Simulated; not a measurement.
The parent structure is CsSnBr3 in the cubic perovskite structure (space group Pm-3m, No. 221; a = 5.896 Å). Axes: x, y, z lie along the cube axes.

Perturbation: uniaxial strain ε_xx = +5.41 %, all other strain components held at zero; the atoms relax in the strained cell.

Levels (PAW, earlier PAW set): PBE (420 eV, no SOC); HSE06 (420 eV, no SOC); PBE+SOC (420 eV, spin-orbit coupling included).

One geometry, relaxed with PBE, under each level:

```tsv
level	band gap	lowest conduction level above the VBM at special points	electron mass	hole mass	pressure
PBE	0.69 eV	A 0.69 eV; R 1.21 eV; M 1.31 eV; Γ 2.67 eV	0.070 mₑ along x, 0.82 mₑ across (at A)	0.11 mₑ along x, 0.090 mₑ across (at A)	-0.80 GPa
HSE06	1.16 eV	A 1.16 eV; R 1.70 eV; M 1.81 eV; Γ 3.26 eV	–	–	–
PBE+SOC	0.47 eV	A 0.47 eV; R 1.07 eV; M 1.08 eV; Z 1.62 eV	0.085 mₑ along x, 0.15 mₑ across (at A)	0.094 mₑ along x, 0.079 mₑ across (at A)	-0.81 GPa
```

Single points use the geometry relaxed with PBE. HSE06 was sampled on its mesh, a few special points and the semilocal edge points, so its gap is an upper bound. Differences between runs with and without spin-orbit coupling are approximate. Effective masses come from finite differences of ±0.01 Å⁻¹. No phonon test of stability was made. Many cubic perovskites are stable only at high temperature; tilts and polar distortions were not tested. k-point labels follow each cell's own Brillouin zone.
